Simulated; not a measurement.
The parent structure is PtS2 in the CdI2 type structure (space group P-3m1, No. 164; layered; relaxed with 0.1 eV smearing). At this level of theory the layers come out much closer together than in real PtS2, so the response along z is that of this compressed stacking.

```
CELL_PARAMETERS angstrom
      3.55953     0.00000     0.00000
     -1.77976     3.08264     0.00000
      0.00000     0.00000     4.38247
ATOMIC_POSITIONS crystal
  Pt 0.00000 0.00000 0.00000
  S  0.33333 0.66667 0.27136
  S  0.66667 0.33333 0.72864
```

Cartesian axes are those of the cell as printed.

Computed with PBEsol-D3(BJ), no SOC.

One thing is altered: the cell is stretched by 1.00 % along z with no lateral relaxation; the atoms relax in the strained cell.

Question: What happens to the energy relative to the base and stress?

Answer: The energy grows by 0.4 meV/atom; the stress (xx, yy, zz, yz, xz, xy; compression positive) comes out as (-0.5, -0.5, -0.8, 0.0, 0.0, 0.0) GPa.

No phonon test of stability was made. All final runs are without spin polarisation.
